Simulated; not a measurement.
We consider VIr₃ (model structure, from the A15 type, Pm-3n, No. 223), described by LDA (PAW).

Numerical settings: plane-wave cutoff 520 eV, 12×12×12 k mesh, Fermi–Dirac smearing 0.05 eV, spin-polarised with parallel moments, scalar-relativistic PAW data made under PBE.

Cell (relaxed at this level):

```
Ir3V
1.0
    4.81857     0.00000     0.00000
    0.00000     4.81857     0.00000
    0.00000     0.00000     4.81857
Ir V
6 2
Direct
  0.25000   0.00000   0.50000
  0.75000   0.00000   0.50000
  0.00000   0.50000   0.25000
  0.00000   0.50000   0.75000
  0.50000   0.25000   0.00000
  0.50000   0.75000   0.00000
  0.00000   0.00000   0.00000
  0.50000   0.50000   0.50000
```
Starting moments (μB, in the order of the record's atoms Ir Ir Ir Ir Ir Ir V V): 0.0 0.0 0.0 0.0 0.0 0.0 2.0 2.0.

Q: Predict the bulk modulus.

A: 
bulk modulus: 329 GPa

The run finds no gap.

Note: the starting moments vanished in the run, and other orders were not tried; the bulk modulus is −V dP/dV from two relaxed cells at ±2 % in volume; the cell keeps the symmetry of its start, so it can be a saddle point.

Spin–orbit coupling is not included.

Static lattice: no zero-point or thermal effects.

It cost roughly 8 core-minutes of CPU time.

A model structure was made by putting elements into a prototype or built by hand; it is no filed structure, need not be a known phase, and can be a saddle point held by its symmetry.
